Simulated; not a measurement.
Model: Ru(0001), 3x3 cell, 3 layers, lowest layer fixed; cell 8.1 x 8.1 Å at 60°; about 4 Å thick over the host's atoms, 9 atoms held. The numbers are results of PBE-D3(BJ) (plane waves to 420 eV, PAW), not measurements. k mesh 4 x 4 x 1. The slab states were run without spin polarisation. A thicker slab, a larger cell or a denser mesh can move such energies by a tenth of an eV or more. Each barrier is the saddle point's height over the relaxed start (climbing-image NEB, finished by a saddle search where needed); no vibrational corrections are included. The saddle order is not shown. The ends were relaxed from one prepared geometry each.

Step: the adsorbed fragment of CH4 loses a further H (ending with Ru(9)-H(a2), Ru(12)-H(a2), Ru(15)-H(a4), Ru(18)-H(a2)). It starts from the product of an earlier step (CH4 dissociates at its C-H bond, C on Ru and H on Ru (to a Ru site 2.7 Å from the first)). Bonds to break: C(a0)-H(a2). Bonds to form or keep: Ru(12)-H(a2).

Relaxed start, atoms near the reaction:

```
atom    x (Å)   y (Å)  z (Å)
------  -----  ------  -----
Ru(0)   8.087   0.020  5.149
Ru(1)   2.701   1.560  3.072
Ru(3)   1.326   2.338  5.149
Ru(4)   4.050   3.898  3.052
Ru(6)   2.693   4.678  5.171
Ru(7)   1.350  -0.780  3.072
Ru(9)   2.716  -0.008  5.149
Ru(10)  5.399   1.560  3.068
Ru(11)  2.700   0.000  1.000
Ru(12)  4.057   2.334  5.165
Ru(13)  6.748   3.898  3.068
Ru(14)  4.050   2.338  1.000
Ru(15)  5.408   4.672  5.167
Ru(16)  4.052  -0.781  3.057
Ru(17)  5.400   4.676  1.000
Ru(18)  5.391   0.004  5.128
Ru(19)  8.099   1.558  3.077
Ru(20)  5.400   0.000  1.000
Ru(21)  6.760   2.330  5.128
Ru(22)  5.399  -3.111  3.066
Ru(24)  4.043  -2.334  5.126
Ru(25)  6.744  -0.782  3.066
C(a0)   4.053   3.894  6.828
H(a1)   1.343   0.781  6.223
H(a2)   4.046   2.865  7.273
H(a3)   3.149   4.417  7.245
H(a4)   4.942   4.416  7.270
```

Task: Predict the barrier and the reaction energy of this step.

Result: Barrier 0.46 eV forward and 0.58 eV back, reaction energy -0.12 eV.

Task: How long are the bonds that change, at the top of the path?

Result: 
| pair | start (Å) | top (Å) | end (Å) |
|---|---|---|---|
| Ru(9)-H(a2) | 3.81 | 3.22 | 1.90 |
| Ru(12)-H(a2) | 2.17 | 1.66 | 1.88 |
| Ru(15)-H(a4) | 2.17 | 1.90 | 1.83 |
| Ru(18)-H(a2) | 3.82 | 3.11 | 1.90 |
| C(a0)-H(a2) | 1.12 | 1.63 | 3.14 |
